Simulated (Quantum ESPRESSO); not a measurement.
Several settings converged on Tl (P-3m1, 2 atoms in the cell)

```
Tl
1.0
    3.44962     0.00000     0.00000
   -1.72481     2.98746     0.00000
    0.00000     0.00000     5.50344
Tl
2
Direct
  0.33333   0.66667   0.25909
  0.66667   0.33333   0.75000
```

Base method: PBE, SSSP 1.1.2 efficiency (PBE) pseudopotentials (plane waves; Quantum ESPRESSO 7.5).

Base settings: ecutwfc = 40 Ry; ecutrho = 320 Ry; occupations = smearing; smearing = gaussian; degauss = 0.0073499 Ry; potentials = {Tl: Tl_pbe_v1.2.uspp.F.UPF}; K_POINTS = automatic 4 4 2 0 0 0; conv_thr = 1e-11 Ry.

The count of work is k-points × plane waves × bands × iterations; it is no time. 

**The cutoff for other potential files**

Level: DFT, PBE, plane waves, PSlibrary PAW (PBE, semicore) pseudopotentials.

In this ladder: pseudopotentials = {Tl: Tl.pbe-dn-kjpaw_psl.1.0.0.UPF}. Moved along: ecutrho.

The second cell is the first with its lattice scaled by 0.98.

The mesh stays at the base's, so the ladder's end is converged at best in this setting alone.

Only quantities that move along the ladder and can be compared are tabulated.

```tsv
ecutwfc	free energy less the last step's (meV/atom)	energy of the compressed cell less the first (meV/atom)	pressure (GPa)	largest difference of a force vector from the last step's (eV/Å)	count of work / last
22 Ry	38329.94	235.54	-766.16	0.229	0.12
28 Ry	8034.11	-155.85	-237.00	0.081	0.15
35 Ry	864.93	83.24	-33.20	0.004	0.21
42 Ry	124.54	74.76	2.99	0.000	0.28
50 Ry	100.77	74.87	5.02	0.000	0.39
60 Ry	45.39	74.93	4.16	0.000	0.51
75 Ry	6.55	74.94	5.43	0.000	0.65
100 Ry	0.00	74.90	5.36	0.000	1.0
```

Coarsest ecutwfc that holds the energy of the compressed cell less the first within 0.5 meV/atom of the last step, with all finer ones: 42 Ry, at 0.28 of the last step's count of work; the step before is off by 8.3 meV/atom.

Coarsest ecutwfc that holds the forces within 0.02 eV/Å of the last step, with all finer ones: 35 Ry, at 0.21 of the last step's count of work; the step before is off by 0.081 eV/Å.

Coarsest ecutwfc that holds the pressure within 0.2 GPa of the last step, with all finer ones: 75 Ry; the step before is off by 1.2 GPa.

At the lowest cutoff the pressure lies 772 GPa under the last step's, the usual sign of Pulay stress in an incomplete plane-wave basis.

**The density cutoff**

The second cell is the first with its lattice scaled by 0.98.

The mesh stays at the base's, so the ladder's end is converged at best in this setting alone.

Only quantities that move along the ladder and can be compared are tabulated.

```csv
ecutrho,free energy less the last step's (meV/atom),energy of the compressed cell less the first (meV/atom),pressure (GPa),largest difference of a force vector from the last step's (eV/Å)
80 Ry,-48.00,80.90,6.91,0.052
120 Ry,-1.30,75.21,3.94,0.001
160 Ry,-0.08,75.07,3.89,0.000
200 Ry,-0.14,75.09,3.87,0.000
240 Ry,-0.60,75.12,3.89,0.000
320 Ry,-0.31,75.08,3.87,0.000
400 Ry,0.05,75.06,3.88,0.000
480 Ry,-0.13,75.08,3.89,0.000
640 Ry,0.00,75.07,3.89,0.000
```

Coarsest ecutrho that holds the free energy within 2 meV/atom of the last step, with all finer ones: 120 Ry; the step before is off by 48 meV/atom.

Coarsest ecutrho that holds the forces within 0.005 eV/Å of the last step, with all finer ones: 120 Ry; the step before is off by 0.052 eV/Å.

Coarsest ecutrho that holds the energy of the compressed cell less the first within 1 meV/atom of the last step, with all finer ones: 120 Ry; the step before is off by 5.8 meV/atom.

The energy difference between the two cells stays within 1 meV/atom of the last step's from 120 Ry on, the total only from 160 Ry on: much of the error is common to both cells and cancels.

On the base run: the starting cell has typed, rounded lattice constants, without a prior relaxation at this level. Its lattice was rescaled by up to half a per cent. One atom was moved a little off its site on purpose. In the base run, with a pressure of about 4 GPa the cell is away from its equilibrium volume at this level. Without a gap this mesh is coarse (it stands for a supercell whose shortest vector is 11 Å).
